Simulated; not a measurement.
The parent structure is SrHfO₃ in the cubic perovskite structure (space group Pm-3m, No. 221; a = 4.106 Å).

Modification: a hydrostatic pressure of 0.7 GPa.

Levels (PAW, earlier PAW set): PBEsol (420 eV, scalar-relativistic without spin-orbit coupling); PBEsol+SOC (600 eV, with spin-orbit coupling).

The geometry is relaxed with PBEsol.

- PBEsol band gap = 3.73 eV

Q: How does going to PBEsol+SOC change the band gap, and what are the hole and electron masses at that level?

A: The band gap drops by 0.08 eV, from 3.73 eV to 3.65 eV; the hole mass (degenerate bands, along [100]) amounts to 0.88, 2.3 mₑ (at R); the electron mass (degenerate bands, along [100]) amounts to 0.33, 0.75 mₑ (at Γ).

Single points use the geometry relaxed with PBEsol. Their cutoffs differ, which shifts pressures a little. The spin-orbit shifts are approximate. With Hf present, leaving out spin-orbit coupling can change the band edges. Load acts through the strain it causes; cell and atoms are relaxed under it. Masses are band curvatures over ±0.01 Å⁻¹ around the edge. Whether these cells are dynamically stable was not tested. Many cubic perovskites are stable only at high temperature; tilts and polar distortions were not tested.
